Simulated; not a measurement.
## ZrN, element substitutions

The parent structure is ZrN in the rock salt structure (space group Fm-3m, No. 225; a = 4.5952 Å).

Each row replaces one element on all its sites; cell and atoms are relaxed.

Calculations: unnamed code, PBE, PAW, cutoff 420 eV, spin-orbit coupling left out, earlier PAW set.

| case | density | shortest interatomic distance |
|---|---|---|
| base | 7.20 g/cm³ | 2.298 Å |
| N → C | 6.57 g/cm³ | ___ |
| Zr → Be | 2.96 g/cm³ | 1.863 Å |
| Zr → Hf | 13.59 g/cm³ | ___ |

Question: What belongs in the blanks?

Answer: 
- N → C, shortest interatomic distance: 2.355 Å
- Zr → Hf, shortest interatomic distance: 2.274 Å

No phonon test of stability was made. As relaxed here, BeN is a hypothetical phase, not in the database extracts checked. The final runs are not spin-polarised. An odd electron count without spin: ZrN, BeN and HfN.
